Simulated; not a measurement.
## Li with two functionals, H interstitial (started 1.81 Å from the nearest host atom with PBE, 1.83 Å with r2SCAN)

The parent structure is a 12-atom supercell of Li in the bcc (W type) structure (space group Im-3m, No. 229; a = 3.435 Å) at its relaxed geometry.

(Cell as relaxed with PBE.)

Levels (PAW, earlier PAW set): PBE (420 eV, without spin-orbit coupling); r2SCAN (500 eV, no spin-orbit coupling).

Each level relaxes its own structure.

It is then changed as follows: one H atom is added in an open site, atoms relaxed at fixed cell, starting from a slightly rattled geometry.

```json
[
 {"quantity": "final site of the added atom", "PBE": "5 Li at 1.96–2.13 Å", "r2SCAN": "4 Li at 1.98–2.10 Å, a further Li at 2.15 Å"},
 {"quantity": "largest displacement of a host atom from its site in the perfect cell", "PBE": "0.36 Å", "r2SCAN": "0.40 Å"},
 {"quantity": "pressure", "PBE": "-0.4 GPa", "r2SCAN": "-0.4 GPa"}
]
```

The final sites of the added atom are much alike, as the different counts of near Li atoms come only from where the neighbour shell is cut off; PBE's largest displacement of a host atom from its site in the perfect cell lies 0.04 Å below r2SCAN's; the two agree on the pressure. Neither level is exact; r2SCAN is the comparison here, not a measurement.

The cell is small, so the values are those of an ordered compound at a high defect concentration; dilute-limit values will differ. The final runs are not spin-polarised.
